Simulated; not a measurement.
**The (11-20) surface of MgB2 in its 1x1 cell (cut with top plane 2 B + Mg, bottom plane 2 B + Mg), outermost plane spacing 1.54 Å in the ideal cut**

Calculation: r2SCAN, at the PBE geometry (plane waves to 500 eV, PAW).

Model: 24-atom slab, B16Mg8, 10.8 Å thick at the start, 11x7x1 mesh, Fermi-Dirac 0.1 eV, dipole correction, single point; on the structure that PBE left under its start's symmetry; no spin, no spin-orbit, no U.

```
Quantity                                                    Result
-----------------------------------  -----------------------------
surface energy (mean of both faces)                     2.55 J/m^2
work function of the top face                              4.47 eV
cost                                 very roughly 2.2 core-minutes
```
